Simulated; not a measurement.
## MgSe, response to strain

Take MgSe in the rock salt structure (space group Fm-3m, No. 225) as the base.

```
MgSe
1.0
    0.00000     2.73608     2.73608
    2.73608     0.00000     2.73608
    2.73608     2.73608     0.00000
Se Mg
1 1
Direct
  0.00000   0.00000   0.00000
  0.50000   0.50000   0.50000
```

Cartesian axes are those of the cell as printed.

Strains are applied to the cell and any free atomic positions relax; under biaxial strain the out-of-plane vector relaxes too.

Computed with an electronic-structure code, r2SCAN, PAW, cutoff 500 eV, no SOC.

Notes on the quantities. energy relative to the base: free energy F; pressure: mean of the normal stresses, compression positive.

```csv
change,energy relative to the base,gap character,band gap,pressure
base,0 meV/atom,"indirect, Γ → X",2.48 eV,0.00 GPa
"biaxial strain +2.99 %, plane normal [001], relaxed out of plane",+14 meV/atom,"indirect, Γ → M",2.21 eV,-2.29 GPa
"biaxial strain −4.29 %, plane normal [110], relaxed out of plane",+37 meV/atom,"indirect, Γ → X",1.89 eV,4.81 GPa
"biaxial strain −1.33 %, plane normal [110], relaxed out of plane",+3.4 meV/atom,"indirect, Γ → X",2.34 eV,1.35 GPa
isotropic strain −1.91 %,+15 meV/atom,"indirect, Γ → X",2.58 eV,4.31 GPa
isotropic strain −1.46 %,(withheld),"indirect, Γ → X",(withheld),(withheld)
isotropic strain +1.44 %,+7.6 meV/atom,"indirect, Γ → X",2.40 eV,-2.60 GPa
isotropic strain +5.13 %,+86 meV/atom,"indirect, Γ → X",2.20 eV,-7.32 GPa
uniaxial strain ε_zz = −1.50 %,+1.9 meV/atom,"indirect, Γ → M",2.43 eV,1.06 GPa
tensor shear ε_xy = −1.51 %,+2.8 meV/atom,"indirect, Γ → X",2.30 eV,0.02 GPa
```

Task: Some entries are withheld; estimate them.

Result: 
- isotropic strain −1.46 %, energy relative to the base: +8.5 meV/atom
- isotropic strain −1.46 %, band gap: 2.55 eV
- isotropic strain −1.46 %, pressure: 3.19 GPa

Whether these cells are dynamically stable was not tested. k-point labels follow each cell's own Brillouin zone.
